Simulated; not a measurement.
## Effect of strain tensor (xx, yy, zz, yz, xz, xy) = (−0.50, +0.93, +0.99, −0.53, −0.07, +0.28) % on KTaO3

Take KTaO₃ in the cubic perovskite structure (space group Pm-3m, No. 221; a = 3.985 Å) as the base. Axes: x, y, z lie along the cube axes.

Modification: the symmetric strain tensor [-0.0050 0.0027 -0.0007; 0.0027 0.0093 -0.0053; -0.0007 -0.0053 0.0099]; the atoms keep their fractional positions, since each sits on an inversion centre where symmetry makes the force zero. Polar off-centring is thereby excluded.

Method: PBEsol, PAW, 420 eV (no spin-orbit coupling). Γ-centred 8×8×8 mesh, Fermi–Dirac width 0.05 eV.

The volume per atom goes up by 0.18 Å³ (12.66 Å³ → 12.84 Å³) and the space group goes from Pm-3m (No. 221) to P-1 (No. 2). The shortest interatomic distance drops by 0.010 Å to 1.983 Å and the energy rises by 4.2 meV/atom. The pressure (mean of the normal stresses, compression positive) goes from zero to -2.69 GPa and the band gap decreases by 0.062 eV, from 2.14 eV to 2.07 eV. The gap character is indirect, R → Γ and the smallest direct gap decreases by 0.07 eV, from 2.75 eV to 2.68 eV. The stress (xx, yy, zz, yz, xz, xy; compression positive) comes out as (0.82, -4.35, -4.55, 1.03, 0.14, -0.54) GPa.

Cost of the whole job for the changed cell (relaxation, final SCF and bands): about 70 core-seconds (a rough figure).

Spin-orbit coupling, missing from the scalar runs, can matter with Ta. Stability against distortions was not tested. Labels are those of the standard path for the cell's own space group.
